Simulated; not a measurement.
Computed with PBE (plane waves to 420 eV, PAW).

Planar average of the electrostatic potential across the slab, in eV from the Fermi level, for Cl on the 1x1 (0001) surface of V2AlC (cut with top plane Al), one in a 1x1 cell, started at the site 'hollow Al-Al-Al over C at depth 3.3 Å':

```csv
z (Å),V (eV)
5.20,4.18
5.49,4.18
5.78,4.17
6.07,4.17
6.36,4.16
6.64,4.14
6.93,4.11
7.22,4.03
7.51,3.89
7.80,3.59
8.09,3.02
8.38,1.91
8.67,-0.12
8.96,-3.72
9.24,-6.62
9.53,-7.26
9.82,-7.05
10.11,-6.21
10.40,-3.71
10.69,-1.33
10.98,-2.56
11.27,-7.36
11.56,-10.74
11.84,-11.69
12.13,-11.35
12.42,-10.38
12.71,-10.56
13.00,-11.35
13.29,-10.43
13.58,-10.52
13.87,-11.47
14.16,-11.52
14.44,-10.04
14.73,-5.99
15.02,-1.59
15.31,-1.38
15.60,-4.19
15.89,-6.24
16.18,-6.72
16.47,-6.59
16.76,-5.48
17.04,-2.59
17.33,-0.94
17.62,-3.37
17.91,-8.27
18.20,-11.00
18.49,-11.59
18.78,-10.97
19.07,-10.11
19.36,-10.63
19.64,-11.12
19.93,-10.39
20.22,-10.73
20.51,-11.50
20.80,-11.26
21.09,-9.25
21.38,-4.62
21.67,-1.07
21.96,-2.12
22.24,-5.00
22.53,-6.50
22.82,-7.18
23.11,-7.24
23.40,-5.77
23.69,-4.13
23.98,-7.24
24.27,-10.98
24.56,-11.70
24.84,-8.43
25.13,-2.37
25.42,2.14
25.71,3.70
26.00,4.27
26.29,4.47
26.58,4.55
26.87,4.58
27.16,4.59
27.44,4.60
27.73,4.60
28.02,4.60
28.31,4.60
28.60,4.60
28.89,4.60
```

Set-up: 10 atoms, 13.1 Å thick at the start under the adsorbate; mesh 12x12x1; 0.1 eV smearing; dipole correction on; 4 atoms held, the rest relaxed; held to the start's symmetry, so lower structures may exist; no spin, no spin-orbit, no U, no dispersion correction. At the end it is bonded to Al. In PBE it is, or lies within 0.03 eV of, the lowest of the starts that converged.

Task: The surface cell has an area of 7.32 Å². What dipole along the normal does the step between the two vacuum levels imply?

Result: the top vacuum level lies 0.42 eV above the bottom one; p = −ε₀ A ΔV (ε₀ = 0.005526 e/(V·Å)) gives -0.02 e·Å a cell.
